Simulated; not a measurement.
Start from TiC in the rock salt structure (space group Fm-3m, No. 225; a = 4.333 Å; relaxed with 0.1 eV smearing). Axes: x, y, z lie along the cube axes.

Calculations: PBE/PAW, no spin-orbit coupling, earlier PAW set.

A first run, uniaxial strain ε_zz = −1.73 %, gives secant values C11 ≈ 560 GPa and C12 ≈ 120 GPa from its stress. A second run applies isotropic strain +1.33 %.

Q: What does linear elasticity predict for the bulk modulus −ΔP/(ΔV/V₀) in the second run, and what does the run give?

A: Linear elasticity: (C11 + 2 C12)/3 = 270 GPa. The run gives 230 GPa; any difference comes from nonlinear terms at these strains and numerical noise.

Whether these cells are dynamically stable was not tested. All final runs are without spin polarisation.
